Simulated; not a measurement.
Abridged output:

```
Relaxation: its limit of steps is 50 (relax.max_steps)
Pseudopotential: Pd, paw, valence charge 18
Crystal: 1 atoms, lattice volume = 15.049 Å³
Basis set: ecut = 420 eV, 289 PW (Γ), exchange–correlation on 40×40×40 points (8 copies of the dense FFT grid, shifted against one another)
Bands: 13, of which v1, the nominal top of the filled ones, is band 9 counted from 1 (8 counted from 0)
Symmetry: 12 space group operations
k-points: 781 of 8000
Functional: x = pbe(κ = 0.804, μ = 0.2195149727645171), c = pbe(β = 0.06672455060314922)
SCF iter   1: F=—  HF=-6972.853371 eV  |F-HF|=—  |Δ(HF+E_count)|=         —  Δρ=4.36e-3  dr2=1.12e-3  ethr=1.77e-3  ⟨swp⟩=5.4  Hψ=59698  notcnv=0
SCF iter   2: F=—  HF=-6972.853223 eV  |F-HF|=—  |Δ(HF+E_count)|=   1.49e-4  Δρ=2.07e-3  dr2=1.53e-4  ethr=6.25e-6  ⟨swp⟩=1.2  Hψ=16677  notcnv=0
SCF 1 converged in 6 iterations: F = -6972.853317 eV  dr2 = 1.08e-9
relax step   1: F+E_penalty+E_count = -6972.85331745 eV  Δ(F+E_penalty+E_count) = +0.000e0 eV  max|allowed force component| = 0.000e0 eV/Å  Δτ_max = 0.0000 Å  P = +3.236 GPa  Ω = 15.049 Å³  fix = [a, b, gamma]  reactions: a +4.085, b +4.085 GPa  (6 SCF iters, dr2 threshold 1.00e-7 eV, accepted)
[... steps on the carried basis left out ...]
relax step   5: F+E_penalty+E_count = -6972.85374210 eV  Δ(F+E_penalty+E_count) = -3.319e-7 eV  max|allowed force component| = 0.000e0 eV/Å  Δτ_max = 0.0000 Å  P = +2.206 GPa  Ω = 15.138 Å³  energy of the carried Pulay correction = +3.023e-7 eV  fix = [a, b, gamma]  reactions: a +3.310, b +3.310 GPa  (3 SCF iters, dr2 threshold 3.97e-10 eV, accepted)
Crystal: 1 atoms, lattice volume = 15.138 Å³
SCF iter   1: F=—  HF=-6972.853741 eV  |F-HF|=—  |Δ(HF+E_count)|=         —  Δρ=1.87e-6  dr2=2.42e-10  ethr=7.68e-9  ⟨swp⟩=2.8  Hψ=84802  notcnv=0
SCF iter   2: F=—  HF=-6972.853742 eV  |F-HF|=—  |Δ(HF+E_count)|=   1.94e-7  Δρ=9.49e-7  dr2=4.05e-11  ethr=1.34e-12  ⟨swp⟩=2.2  Hψ=17539  notcnv=0
SCF 6 converged in 4 iterations: F = -6972.853742 eV  dr2 = 9.12e-14
SCF converged after 4 iterations
Free energy (F): -6972.853742 eV
Internal energy: -6972.833250 eV  (E = F + TS)
E sigma→0 (E₀):  -6972.843496 eV
Entropy (-TS):   -0.020492 eV (-20.492 meV/atom)
Fermi energy:    19.124016 eV
--- Forces (eV/Å), atoms counted from 1 ---
  atom   1  Pd    -0.00000000     0.00000000     0.00000000
--- Stress (GPa, compression-positive) ---
        3.309555       0.000000      -0.000000
        0.000000       3.309555      -0.000000
       -0.000000      -0.000000       0.000067
  P = ⅓ Tr σ = 2.2064 GPa (22.064 kbar)
--- Relaxed structure (4 steps of the walk, 4 accepted, 2 SCFs on fresh bases) ---
  cell:  # Å, volume = 15.1384 Å³
    - [2.754775559528007, -2.8867499072289563e-11, -4.0100395790240185e-11]
    - [1.3773877797890035, 2.3857056162613115, -3.741416628918694e-11]
    - [1.3773877797892007, -0.7952352054229169, 2.3034358810116005]
  atoms:
    - { symbol: Pd, position: [0.0, 0.0, 0.0] }
```

Q: What was computed, and what are the main results?

A: Pd, 1 atom in the cell, with Kohn–Sham DFT with the PBE functional, run with PAW and 420 eV plane waves, no spin-orbit coupling. The last SCF converged to F = -6972.853742 eV, or -6972.8537 eV per atom, at a pressure of 2.21 GPa. The total energy compares only with runs of the same code, potentials and settings.

Without a gap, meshes like the base's 20×20×20 leave anisotropic stresses uncertain by several tenths of a GPa, and small strain energies with them. The cells carry an imposed strain or load. Stability against distortions was not tested. All final runs are without spin polarisation. The cell was made from Pd in the fcc (Cu type) structure (space group Fm-3m, No. 225) by this change: biaxial strain −1.19 %, plane normal [111], relaxed out of plane.

Keys are those of the program.
